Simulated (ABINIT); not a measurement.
**Several settings converged on Fe (Im-3m, 1 atom in the cell)**

```
Fe
1.0
   -1.43070     1.43070     1.43070
    1.43070    -1.43070     1.43070
    1.43070     1.43070    -1.43070
Fe
1
Direct
  0.00000   0.00000   0.00000
```
Moments meant for the start (each program seeds them in its own way; μB, in the order of the atoms Fe): 2.5.

Base method: PBE, PAW (JTH v2.0 PBE PAW) (plane waves; ABINIT 10.0.3).

Base settings: pseudos = [Fe.GGA_PBE-JTH.xml]; ecut = 30 Ha; pawecutdg = 60 Ha; pawxcdev = 0; ixc = 11; nsppol = 2; occopt = 7; tsmear = 0.1 eV; ngkpt = 7 7 7; nshiftk = 1.

The count of work is k-points × plane waves × bands × iterations; it is no time. 

**The k-point mesh**

Only quantities that move along the ladder and can be compared are tabulated.

All runs are ferromagnetic. The moment itself shifts with the mesh, so its changes are part of the convergence error.

```tsv
ngkpt	free energy less the last step's (meV/atom)	pressure (GPa)	net moment (μB/atom)	count of work / last
3 3 3	-45.93	9.38	2.963	0.029
4 4 4	18.14	-11.15	2.000	0.050
5 5 5	44.81	-8.94	2.055	0.064
7 7 7	-11.83	-5.79	2.303	0.13
8 8 8	10.02	-3.98	2.350	0.41
10 10 10	-4.72	-8.30	2.143	0.30
15 15 15	-1.86	-6.99	2.210	0.69
17 17 17	0.00	-7.00	2.212	1.0
```

Coarsest ngkpt that holds the free energy within 2 meV/atom: not settled: the last two steps still differ by 1.9 meV/atom, over half the tolerance, so the ladder does not show it.

Coarsest ngkpt that holds the net moment within 0.02 μB/atom of the last step, with all finer ones: 15 15 15; the step before is off by 0.069 μB/atom.

Coarsest ngkpt that holds the pressure within 0.1 GPa of the last step, with all finer ones: 15 15 15; the step before is off by 1.3 GPa.

**The k-point mesh at a smearing width of 0.05 eV**

In this ladder: tsmear = 0.05 eV.

Only quantities that move along the ladder and can be compared are tabulated.

| ngkpt | free energy less the last step's (meV/atom) | pressure (GPa) | net moment (μB/atom) | count of work / last |
|---|---|---|---|---|
| 6 6 6 | -37.28 | -7.62 | 2.222 | 0.053 |
| 7 7 7 | -12.96 | -5.69 | 2.313 | 0.073 |
| 12 12 12 | -2.98 | -6.20 | 2.249 | 0.27 |
| 14 14 14 | -3.00 | -7.33 | 2.211 | 0.36 |
| 21 21 21 | 0.00 | -6.97 | 2.215 | 1.0 |

Coarsest ngkpt that holds the pressure within 1 GPa of the last step, with all finer ones: 12 12 12, at 0.27 of the last step's count of work; the step before is off by 1.3 GPa.

Coarsest ngkpt that holds the net moment within 0.05 μB/atom of the last step, with all finer ones: 12 12 12, at 0.27 of the last step's count of work; the step before is off by 0.098 μB/atom.

Coarsest ngkpt that holds the free energy within 5 meV/atom: not settled: the last two steps still differ by 3.0 meV/atom, over half the tolerance, so the ladder does not show it.

**The width of Gaussian smearing**

In this ladder: ngkpt = 12 12 12.

Narrow widths need finer meshes than wide ones, so the last steps can hold mesh noise.

Only quantities that move along the ladder and can be compared are tabulated; pressure and forces are left out, as mesh noise rules them at narrow widths.

```csv
tsmear,free energy less the last step's (meV/atom),net moment (μB/atom)
1 eV,-272.39,1.935
0.5 eV,-55.89,2.207
0.3 eV,-18.35,2.223
0.1 eV,0.00,2.245
```

State of the net moment at the end of the ladder: it rises by 0.037 μB/atom over the last two steps, but much of this is mesh error: at 0.1 eV the 17 17 17 mesh gives 2.212 μB/atom, not 2.245. The last step is no safe reference.

Widest tsmear that holds the free energy within 5 meV/atom: not settled: the last two steps still differ by 18 meV/atom, over half the tolerance, so the ladder does not show it.

On the base run: the starting cell has typed, rounded lattice constants, without a prior relaxation at this level. Its lattice was rescaled by up to half a per cent. With one magnetic atom in the cell only a parallel order is possible. In the base run, with a pressure of about -6 GPa the cell is away from its equilibrium volume at this level. Without a gap this mesh is coarse (it stands for a supercell whose shortest vector is 17 Å).

Left out of this page: 1 run of the series outside the window shown, repeating another row's setting, or not comparable; 1 run of the series failed or unconverged.
